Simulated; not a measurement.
GaP under load (space group R3m), PBEsol with spin-orbit coupling, rigid bands. Condition of this run: uniaxial stress along [111] of 1 GPa (compression positive) (the target of the relaxation). Band gap 1.39 eV, N_c = 4.25e19 cm⁻³ and N_v = 1.17e19 cm⁻³ at 300 K, conductivity masses of 0.346 mₑ (electrons) and 0.420 mₑ (holes). Take k_BT = 0.02585 eV.

**Question.** Find the intrinsic carrier density and the intrinsic Fermi level.

**Answer.** n_i = √(N_c N_v) exp(−E_g/2k_BT) = 2.23e19 × exp(−26.88) = 4.7e7 cm⁻³. The level lies (k_BT/2) ln(N_v/N_c) = -17 meV from mid-gap (positive towards the conduction band). Each 0.1 eV added to the gap lowers n_i by a factor of 6.9.

**Question.** A film of it is 5 nm thick. Estimate the confinement energies in an infinite well.

**Answer.** ħ²π²/(2m t²) = 0.376 eV·nm²/(m/mₑ × t²) gives 43.5 meV for electrons and 35.8 meV for holes, so the gap would widen to about 1.47 eV. Finite barriers and nonparabolic bands lower this, and with several valleys or bands the heaviest mass along the normal sets the lowest level, not this average.

**Question.** What thermal injection velocity √(2k_BT/πm) limits a ballistic channel?

**Answer.** 9.15e6 cm/s for electrons and 8.30e6 cm/s for holes, a ratio of √(m_h/m_e) = 1.10, for dilute carriers.

Rigid bands with the computed gap; masses take one relaxation time for all states.
